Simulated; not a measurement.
Input and output of a self-consistent single point for a (100) slab of MgSe (cut from a parent of space group no. 225; 8 atoms in the cell) (unnamed code).

Computed with PBE, PAW files (plane waves; the unnamed code).

```xyz
8
Lattice="3.8801 0.0000 0.0000 -3.8801 3.8801 0.0000 0.0000 0.0000 22.2309" Properties=species:S:1:pos:R:3 pbc="T T T"
Mg     0.0000     0.0000     9.7436
Mg    -1.9401     1.9401     7.0000
Mg     0.0000     0.0000    15.2309
Mg    -1.9401     1.9401    12.4873
Se     0.0000     0.0000     7.0000
Se    -1.9401     1.9401     9.7436
Se     0.0000     0.0000    12.4873
Se    -1.9401     1.9401    15.2309
```

Reference input (self-consistent single point, DFT, PBE, plane waves, PAW files): basis.ecutwfc = 420 eV; kpoints.mp_grid.grid = 7 7 1; hamiltonian.xc = pbe; hamiltonian.pseudopotentials = {kind: paw} (the program's default PAW files); scf.occupations.method = fermi_dirac; scf.occupations.width = 0.02 eV. This run's input differs from it in these lines:

Unnamed-code input:
```diff
@@ -16,3 +16,3 @@
 basis:
-  ecutwfc: 420.0
+  ecutwfc: 250.0
 kpoints:
```

Log, with long lists cut:

```
SCF iter   1: F=—  HF=-29579.634271 eV  |F-HF|=—  |Δ(HF+E_count)|=         —  Δρ=2.59e-2  dr2=5.29e0  ethr=3.10e-3  ⟨swp⟩=9.6  Hψ=3101  notcnv=0  defer=2
all-band conjugate gradients solve this SCF's bands
preconditioner: auto → Resta (q_TF=auto, 2.245 Å⁻¹)
SCF iter   2: F=—  HF=-29577.991903 eV  |F-HF|=—  |Δ(HF+E_count)|=    1.64e0  Δρ=1.12e-2  dr2=8.06e-1  ethr=3.10e-3  ⟨swp⟩=2.5  Hψ=917  notcnv=0  defer=45
   [... lines left out ...]
SCF iter   6: F=—  HF=-29577.869587 eV  |F-HF|=—  |Δ(HF+E_count)|=   1.57e-3  Δρ=9.70e-5  dr2=7.85e-5  ethr=8.68e-7  ⟨swp⟩=2.0  Hψ=1117  notcnv=0  defer=47
SCF iter   7: F=—  HF=-29577.869876 eV  |F-HF|=—  |Δ(HF+E_count)|=   2.89e-4  Δρ=3.24e-5  dr2=5.84e-6  ethr=7.55e-8  ⟨swp⟩=2.1  Hψ=812  notcnv=0  defer=47
SCF iter   8: F=—  HF=-29577.869894 eV  |F-HF|=—  |Δ(HF+E_count)|=   1.73e-5  Δρ=6.94e-6  dr2=2.63e-7  ethr=5.61e-9  ⟨swp⟩=2.1  Hψ=1095  notcnv=0  defer=47
SCF iter   9: F=-29577.869891 eV  HF=-29577.869890 eV  |F-HF|=8.12e-7  |Δ(HF+E_count)|=   3.55e-6  Δρ=1.88e-6  dr2=2.12e-8  ethr=9.62e-11  ⟨swp⟩=15.3  Hψ=3256  notcnv=0
SCF 1 converged in 9 iterations: F = -29577.869891 eV  dr2 = 2.12e-8
Free energy (F): -29577.869891 eV
Internal energy: -29577.869891 eV  (E = F + TS)
E sigma→0 (E₀):  -29577.869891 eV
Fermi energy:    2.131305 eV
--- Forces (eV/Å), atoms counted from 1 ---
  atom   1  Mg     0.00000000     0.00000000    -0.08160429
  atom   2  Mg     0.00000000     0.00000000     0.56733411
  atom   3  Mg    -0.00000000     0.00000000    -0.56733411
  atom   4  Mg    -0.00000000     0.00000000     0.08160429
  atom   5  Se    -0.00000000     0.00000000    -0.52216534
  atom   6  Se     0.00000000     0.00000000    -0.04150865
  atom   7  Se    -0.00000000     0.00000000     0.04150865
  atom   8  Se     0.00000000     0.00000000     0.52216534
--- Stress (GPa, compression-positive) ---
       -0.830593       0.000000      -0.000000
        0.000000      -0.830593       0.000000
       -0.000000       0.000000       0.014260
  P = ⅓ Tr σ = -0.5490 GPa (-5.490 kbar)
  The stress holds the Pulay correction. Without it, at fixed plane waves, as pw.x and ABINIT print it: P = -10.8657 GPa
```

The run converged in 9 iterations. Against the reference run the free energy rises by 360 meV/atom, the largest force hardly changes (0.560 to 0.567 eV/Å) and the gap on the mesh goes from 1.995 to 2.020 eV.

The starting cell has typed, rounded lattice constants, without a prior relaxation at this level. The slab is cut from that crystal, and its faces are unrelaxed. Its lattice was rescaled by up to half a per cent. Spin polarisation is off, though cut faces can carry moments; a gap of a slab can lie between surface states. The cutoff lies below the one recommended for these files.
